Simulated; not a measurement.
Step 1 of the relaxation of Co on the In site in zinc-blende InAs, charge 0: positions (Å) and forces (eV/Å). Calculation: PBE, PAW (plane waves to 420 eV). 2×2×2 shifted k-points, no spin polarisation. The relaxation began from host sites, with small random moves. Other starts of this defect can end lower.

```
64
Lattice="12.3714 0.0000 0.0000 0.0000 0.0000 -12.3714 0.0000 12.3714 0.0000" Properties=species:S:1:pos:R:3:forces:R:3 pbc="T T T"
Co    -0.0088     0.0522     0.0282    0.0283   -0.1857   -0.0548
In     0.0035     3.0974    -3.0859    0.1287    0.0577   -0.2087
In     3.0941     3.0878     0.0073   -0.0827   -0.0178   -0.0185
In     3.0899     0.0045    -3.0856   -0.2072   -0.1485    0.1018
As     1.5473     4.6396    -1.5554    0.0431    0.0074    0.1130
As     1.5531     1.5487    -4.6448   -0.0445    0.0183    0.0286
As     4.6325     1.5408    -1.5445    0.0454    0.0566    0.0073
As     4.6346     4.6440    -4.6453    0.0992   -0.0556    0.0469
In    -0.0082     6.1830    -0.0026    0.0360    0.0249   -0.0523
In     0.0058     9.2808    -3.0863   -0.1056   -0.0706   -0.1087
In     3.0974     9.2771     0.0076   -0.0999   -0.0100   -0.0362
In     3.0937     6.1815    -3.1007   -0.0003    0.0122    0.0381
As     1.5025    10.7895    -1.5261   -0.5355    1.2249    0.8514
As     1.5517     7.7248    -4.6390    0.0114    0.0817   -0.0285
As     4.6394     7.7322    -1.5554   -0.0321   -0.0468    0.0500
As     4.6357    10.8327    -4.6421    0.0288   -0.0994    0.0592
In     0.0041    -0.0062    -6.1907   -0.0714    0.0806    0.0651
In     0.0015     3.0874    -9.2715   -0.0378   -0.0205   -0.0356
In     3.0952     3.1003    -6.1901   -0.0390   -0.0332    0.0263
In     3.0950     0.0086    -9.2769    0.0678   -0.2201    0.1044
As     1.5418     4.6317    -7.7304    0.0789    0.1241   -0.0159
As     1.5779     1.5432   -10.7740   -1.0714   -0.6767   -1.1465
As     4.6312     1.5497    -7.7301    0.1324   -0.0152    0.0612
As     4.6412     4.6352   -10.8171    0.0084    0.0786   -0.0427
In     0.0083     6.1846    -6.1825   -0.0668    0.0058   -0.0380
In     0.0030     9.2731    -9.2850   -0.0218    0.1285   -0.0294
In     3.0988     9.2819    -6.1915   -0.0411   -0.0179    0.0374
In     3.0945     6.1919    -9.2848   -0.0661   -0.0962    0.0479
As     1.5424    10.8281    -7.7247    0.0684   -0.0638   -0.1145
As     1.5425     7.7243   -10.8229    0.0398    0.0113   -0.0428
As     4.6356     7.7240    -7.7336    0.0357    0.0872   -0.0236
As     4.6385    10.8277   -10.8335    0.0092    0.0050    0.0974
In     6.1853    -0.0046    -0.0078    0.0667    0.0415    0.0231
In     6.1914     3.0900    -3.0865   -0.0774    0.0585    0.0015
In     9.2811     3.0930     0.0086    0.0845   -0.0172   -0.0787
In     9.2712     0.0038    -3.0964    0.0997    0.0025    0.0831
As     7.7345     4.6477    -1.5445   -0.0696   -0.0316    0.0322
As     7.7275     1.5482    -4.6317    0.0024    0.0490   -0.1065
As    10.8367     1.5877    -1.5883    0.6177   -1.0586    1.1454
As    10.8199     4.6367    -4.6462    0.0324    0.1001    0.0588
In     6.1813     6.1924     0.0041    0.0187   -0.0178   -0.0045
In     6.1815     9.2729    -3.0871   -0.0124    0.0841   -0.0807
In     9.2783     9.2699     0.0026    0.0964    0.1506    0.0017
In     9.2698     6.1840    -3.0913    0.0652    0.0321   -0.0410
As     7.7335    10.8198    -1.5537    0.0170    0.0103    0.0519
As     7.7277     7.7398    -4.6408    0.0094   -0.0511    0.0252
As    10.8229     7.7397    -1.5508   -0.0212   -0.0943   -0.0142
As    10.8219    10.8281    -4.6314    0.0279   -0.0312   -0.0474
In     6.1883    -0.0040    -6.1781   -0.0199    0.0590   -0.0588
In     6.1776     3.0933    -9.2746    0.0563   -0.0616   -0.0180
In     9.2833     3.0984    -6.1804   -0.0856   -0.0402   -0.0472
In     9.2838    -0.0061    -9.2746    0.0595   -0.0369   -0.1193
As     7.7239     4.6403    -7.7356    0.0378    0.0009    0.0598
As     7.7404     1.5500   -10.8251   -0.0902   -0.0569    0.0244
As    10.8166     1.5494    -7.7339    0.0367   -0.0299    0.0595
As    10.8327     4.6421   -10.8213   -0.0150   -0.0601    0.0117
In     6.1836     6.1942    -6.1836    0.0231   -0.0408   -0.0084
In     6.1867     9.2867    -9.2748   -0.0395   -0.0500   -0.0333
In     9.2828     9.2719    -6.1813    0.0017    0.0720    0.0167
In     9.2836     6.1783    -9.2773   -0.0121    0.0326    0.0218
As     7.7307    10.8174    -7.7274    0.0234    0.0273    0.0271
As     7.7387     7.7344   -10.8192   -0.0639   -0.0313    0.0464
As    10.8203     7.7398    -7.7312    0.0371   -0.0955    0.0073
As    10.8640    10.8546   -10.8595    0.7550    0.8576   -0.7789
```

The cell's energy here lies 1.51 eV above the relaxed end, reached after 6 steps.
